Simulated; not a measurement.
Bond-angle distributions (per cent of the angles at each element, bins of 10°) of a relaxed model of amorphous titania (Ti16O32) at 3.48 g/cm³. All values below come from PBE, scalar-relativistic without spin-orbit coupling (plane waves to 420 eV, PAW).

Preparation: random packing, a CHGNet melt and quench, and a DFT relaxation. O atoms were pushed apart under 1.9 Å during the dynamics, to hinder bonds among them. The hot cell started wider than the set density and was brought back towards it in steps. It is the lowest in DFT energy of 2 quenches. It is a model cell: composition and starting density were chosen by hand, and all elements were melted together. No dispersion term was used. Its density started from a set value of 3.76 and ended at 3.48 g/cm³. Cooling (nominally 240 K/ps over its main leg) ran many orders faster than in experiment, which tends to leave more defects and strain. Values belong to this one cell and scatter from quench to quench. The volume was free in the relaxation, at fixed shape. Stress components on the final sampling reach 2.5 GPa.

Cut-offs for bonds: Ti-Ti 3.12 Å, Ti-O 2.66 Å, O-O 1.58 Å. Two cations that share two anions don't count as bonded, nor two that share one unless they lie closer than Ti-Ti 3.04 Å.

| angle (°) | at Ti | at O |
|---|---|---|
| 50-60 | 0 | 0 |
| 60-70 | 3 | 0 |
| 70-80 | 17 | 0 |
| 80-90 | 15 | 7 |
| 90-100 | 20 | 14 |
| 100-110 | 14 | 23 |
| 110-120 | 9 | 14 |
| 120-130 | 5 | 9 |
| 130-140 | 2 | 17 |
| 140-150 | 6 | 7 |
| 150-160 | 4 | 4 |
| 160-170 | 5 | 4 |
| 170-180 | 2 | 1 |

They go with these counts of neighbours within the cut-offs, cation contacts included: Ti mean 5.4, most often 5; O mean 2.7, most often 3.
